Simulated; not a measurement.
# Worked sum: formation energy of KAl13 (Pm-3) from the elements

Consider the formation energy of KAl13 (Pm-3) from the elements. Reaction: K (bcc) + 13 Al (fcc) → KAl13 (Pm-3). Negative: the products are lower in energy. The value is per atom of the solid.

KAl13 (Pm-3), 14 atoms in the cell; this is a structure built by hand that this text hasn't matched to a measured one. Conventional cell: a = b = c = 7.086 Å, α = β = γ = 90.00°.

Method: PAW, neutral cells at 0 K with nuclei at rest, on structures from PBE. The program runs with its default PAW set. Other levels take these structures. The lattices are those relaxed with PBE, so at other levels the solids can be strained, which adds to the spread. A dispersion term (D3(BJ), or D4 for r2SCAN) was computed beside these levels and is taken off wherever the name lacks it.

Total energies of the cells in eV, at zero smearing width. They compare only within one column; the weights balance every element.

```tsv
cell	atoms	weight	r2SCAN	r2SCAN+D4
KAl13 (Pm-3)	14	+1	-8564.48315	-8565.55706
K (bcc)	1	−1	-1542.47772	-1542.49862
Al (fcc)	1	−13	-540.40590	-540.52430
```

r2SCAN: (-8564.48315) − (-1542.47772) − 13 × (-540.40590) = 3.271 eV; dividing by 14 atoms gives 0.23 eV/atom.

r2SCAN+D4: (-8565.55706) − (-1542.49862) − 13 × (-540.52430) = 3.757 eV; dividing by 14 atoms gives 0.27 eV/atom.

What follows from the r2SCAN value: A formula unit of KAl13 has 14 atoms, so it forms with 0.2337 × 14 = 3.272 eV, or 315.7 kJ/mol at 96.485 kJ/mol per eV.
